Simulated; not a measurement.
**Convergence test for InSe (P6_3/mmc, 8 atoms in the cell)**

```xyz
8
Lattice="4.0801 0.0000 0.0000 -2.0401 3.5335 0.0000 0.0000 0.0000 17.5940" Properties=species:S:1:pos:R:3 pbc="T T T"
In     0.0000     2.3557     5.8113
In     2.0401     1.1778    11.7827
In     2.0401     1.1778    14.6083
In     0.0000     2.3557     2.9857
Se     0.0000     2.3557    10.5093
Se     2.0401     1.1778     7.0848
Se     2.0401     1.1778     1.7122
Se     0.0000     2.3557    15.8818
```

Computed with HSE06, default PAW files made with PBE (plane waves).

The starting cell comes from a database of computed structures (which also holds hypothetical and non-ambient phases and stackings), without a prior relaxation at this level. Its lattice was rescaled by a random factor within 2.5 % of one. The program's pressure includes its estimate of the finite-basis (Pulay) stress.

Held fixed: basis.ecutwfc = 420 eV; hamiltonian.xc = hse06; hamiltonian.pseudopotentials = {kind: paw} (the program's default PAW files); scf.occupations.method = gaussian; scf.occupations.width = 0.02 eV.

ΔF is the free energy per atom less that of the last row (4 4 1).

```tsv
kpoints.mp_grid.grid	ΔF (meV/atom)	pressure (GPa)	largest force (eV/Å)	gap on the mesh (eV)	k-points	iterations
1 1 1	2673.8	15.51	2.345	1.128	1	22
2 2 1	276.1	0.68	0.190	1.190	2	20
3 3 1	52.8	-0.70	0.316	1.193	3	21
4 4 1	0.00	-1.21	0.320	1.193	4	20
```

Energy within 2 meV/atom of the last row: only the last setting itself: the one before it still differs by 53 meV/atom, so the series does not show convergence to this tolerance.

Pressure within 1 GPa of the last row: from kpoints.mp_grid.grid = 3 3 1 on; the one before it is off by 1.9 GPa. Only the last setting checks this, so the series should go further.

Gaps are taken between levels on the mesh.

Keys are those of the program.
